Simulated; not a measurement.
## YSi2 (1 1 0) on Si0.875Ge0.125, ordered (1 1 1) (film strained to the substrate, started from cuts of the bulks and a machine-learned relaxation)

A periodic stack without vacuum, YSi2 (1 1 0) on Si0.875Ge0.125, ordered (1 1 1) (film strained to the substrate, started from cuts of the bulks and a machine-learned relaxation): substrate slab Ge5Si35, film Y10Si20, surface cells [[1, -1], [0, 1]] and [[1, 1], [-2, 0]], film strained by -5.4 and -1.4 %, outermost planes GeSi/Si and SiY/SiY as cut, which need not be the usual terminations and can put a slab off its formula.

The start was prepared with a machine-learned potential, and the result is one local minimum, with the in-plane cell held and forces under 0.04 eV/Å; the film can end far from its bulk form.

Method: PBE (plane waves to 420 eV, PAW). No spin–orbit coupling; the runs are not spin-polarised; PBE gaps are too small against experiment. Its k-point mesh 4×4×1, Fermi–Dirac width 0.05 eV.

interface area: 52.4 Å²
period: 27.25 Å
gaps between the outermost planes at the two interfaces: 1.31 and 0.42 Å
Si–Si contacts across the interfaces within 1.22 times the sum of covalent radii: 12, mean 2.46 Å
Si–Y contacts across the interfaces within 1.22 times the sum of covalent radii: 10, mean 3.05 Å
Ge–Si contacts across the interfaces within 1.22 times the sum of covalent radii: 1, mean 2.53 Å
Ge–Y contacts across the interfaces within 1.22 times the sum of covalent radii: 1, mean 3.04 Å

```xyz
70
Lattice="7.7757 0.0029 0.2203 -3.8861 6.7334 -0.2736 1.4353 -0.6791 27.3276" Properties=species:S:1:pos:R:3 pbc="T T T"
Ge     1.9015     0.4877     1.0501
Si     2.1788     4.0757     0.7955
Si     1.0058     1.0533     3.2794
Si     2.7692     4.4663     3.1219
Si     4.3230     1.0240     1.1445
Si    -1.5220     4.6328     0.8387
Si     4.8141     1.0641     3.4525
Si    -1.0091     4.5052     3.1731
Ge     4.7327     3.3906     4.0886
Si     2.8690    -0.0115     4.2921
Si     4.6871     3.4165     6.5124
Si     2.7482     0.0384     6.6307
Si     0.8941     3.3268     3.9897
Si     6.7719    -0.0335     4.1880
Si     0.7986     3.3500     6.3772
Si     6.6955     0.0466     6.5764
Ge     0.8400     5.6488     7.1264
Si     6.5989     2.2864     7.3607
Si     0.7526     5.7188     9.5364
Si     6.5151     2.3550     9.7384
Si     4.6649     5.6614     7.2676
Si     2.7377     2.3122     7.2840
Si     4.5889     5.6896     9.6339
Si     2.7038     2.3829     9.6529
Ge     0.7099     1.2596    10.3737
Si     2.6342     4.6109    10.4575
Si     0.6571     1.3251    12.7689
Si     2.5191     4.6805    12.8424
Si     4.5774     1.2397    10.5627
Si    -1.2301     4.6177    10.2158
Si     4.4932     1.2634    12.9616
Si    -1.2633     4.7002    12.5696
Ge     4.5250     3.5877    13.5720
Si     2.5089     0.1738    13.7243
Si     5.0257     3.8878    15.8811
Si     1.7597    -0.1556    15.9878
Si     0.5526     3.5561    13.5892
Si     6.4744     0.2264    13.7269
Si    -0.2143     3.2136    15.8362
Si     6.9521     0.5689    15.9865
Y      0.2686     1.3458    18.1240
Y     -1.6625     4.7044    17.9972
Si     3.1586     0.7583    17.8120
Si     1.2132     4.1270    17.6771
Si     5.2524     1.8836    17.3646
Si     3.2968     5.2593    17.2127
Y      3.0442     3.0048    20.0450
Y      4.9692    -0.3333    20.1698
Si     5.8668     2.3993    19.9319
Si     3.8782     5.7405    19.6763
Si     0.1816     3.6020    19.8741
Si     2.0906     0.2237    20.0194
Y     -1.8458     4.7736    21.8882
Y      0.1048     1.4125    22.0396
Si     1.0673     4.2216    21.9578
Si     3.0221     0.8429    22.1091
Si     3.0938     5.3882    21.9669
Si     5.0489     2.0193    22.1945
Y      4.8827    -0.2265    24.1810
Y      2.9461     3.1312    23.9923
Si     3.8241     5.8901    24.2372
Si     5.7424     2.5299    24.4998
Si     2.0045     0.3334    24.2237
Si     0.0439     3.7178    24.0313
Y      0.0524     1.5130    25.9828
Y     -1.8762     4.9475    25.8851
Si     2.9882     1.2457    26.3196
Si     1.0952     4.2851    26.1132
Si     5.7907     2.6230    27.7813
Si     3.0634     5.4282    26.8453
```
